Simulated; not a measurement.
**How far to go with the k-point mesh: GaSe (R3m, 4 atoms in the cell)**

```xyz
4
Lattice="1.8965 1.0950 8.7482 -1.8965 1.0950 8.7482 0.0000 -2.1899 8.7482" Properties=species:S:1:pos:R:3 pbc="T T T"
Ga     0.0000     0.0000    25.0662
Ga     0.0000     0.0000     1.2194
Se     0.0000     0.0000     6.3600
Se     0.0000     0.0000    11.1284
```

Level of theory: PBEsol, default PAW files made with PBE (plane waves).

Base settings: basis.ecutwfc = 30.9 Ry; kpoints.mp_grid.grid = 8 8 8; hamiltonian.xc = pbesol; hamiltonian.pseudopotentials = {kind: paw} (the program's default PAW files); scf.occupations.method = fixed.

The second cell is the first with its lattice scaled by 0.98.

Only quantities that move along the ladder and can be compared are tabulated.

The count of work is k-points × plane waves × bands × iterations; it is no time. Core times come from one kind of shared machine, to one figure; runs under 30 s give none.

The starting cell comes from a database of computed structures (which also holds hypothetical and non-ambient phases and stackings), without a prior relaxation at this level. Its lattice was rescaled by up to half a per cent. One atom was moved a little off its site on purpose. The program's pressure includes its estimate of the finite-basis (Pulay) stress.

Steps (kpoints.mp_grid.grid): 2 2 2; 3 3 3; 4 4 4; 5 5 5; 6 6 6; 7 7 7; 8 8 8; 9 9 9; 10 10 10; 11 11 11; 12 12 12; 13 13 13; 14 14 14; 16 16 16; 18 18 18; 20 20 20; 22 22 22.

**Question.** What is the coarsest kpoints.mp_grid.grid that holds the forces within 0.005 eV/Å of the last step, with all finer ones?

**Answer.** 6 6 6, at 0.031 of the last step's count of work; the step before is off by 0.008 eV/Å.

**Question.** What is the coarsest kpoints.mp_grid.grid that holds the energy of the compressed cell less the first within 2 meV/atom of the last step, with all finer ones?

**Answer.** 5 5 5, at 0.019 of the last step's count of work; the step before is off by 4.2 meV/atom.

```csv
kpoints.mp_grid.grid,free energy less the last step's (meV/atom),energy of the compressed cell less the first (meV/atom),pressure (GPa),largest difference of a force vector from the last step's (eV/Å),gap on the mesh (eV),count of work / last,core time / last (rough)
2 2 2,460.80,39.01,2.15,0.063,1.260,0.0045,–
3 3 3,114.83,14.66,-0.19,0.082,1.740,0.0059,–
4 4 4,32.39,5.78,-1.03,0.021,1.289,0.013,–
5 5 5,9.22,2.82,-1.30,0.008,1.480,0.019,–
6 6 6,3.03,1.99,-1.38,0.004,1.294,0.031,–
7 7 7,1.09,1.72,-1.40,0.002,1.394,0.043,–
8 8 8,0.40,1.61,-1.41,0.001,1.294,0.063,–
9 9 9,0.16,1.57,-1.41,0.000,1.342,0.083,–
10 10 10,0.06,1.56,-1.42,0.000,1.294,0.11,–
11 11 11,0.03,1.55,-1.42,0.000,1.317,0.14,0.1
12 12 12,0.01,1.55,-1.42,0.000,1.295,0.18,0.2
13 13 13,0.00,1.55,-1.42,0.000,1.305,0.23,0.2
14 14 14,0.00,1.55,-1.42,0.000,1.293,0.28,0.3
16 16 16,0.00,1.55,-1.42,0.000,1.291,0.41,0.4
18 18 18,0.00,1.55,-1.42,0.000,1.290,0.57,0.5
20 20 20,0.00,1.55,-1.42,0.000,1.290,0.76,0.7
22 22 22,0.00,1.55,-1.42,0.000,1.290,1.0,1
```

The energy difference between the two cells stays within 1 meV/atom of the last step's from 6 6 6 on, the total only from 8 8 8 on: much of the error is common to both cells and cancels.

The gap on the mesh jumps up and down from mesh to mesh; it is no smooth measure of convergence.

Keys are those of the program.
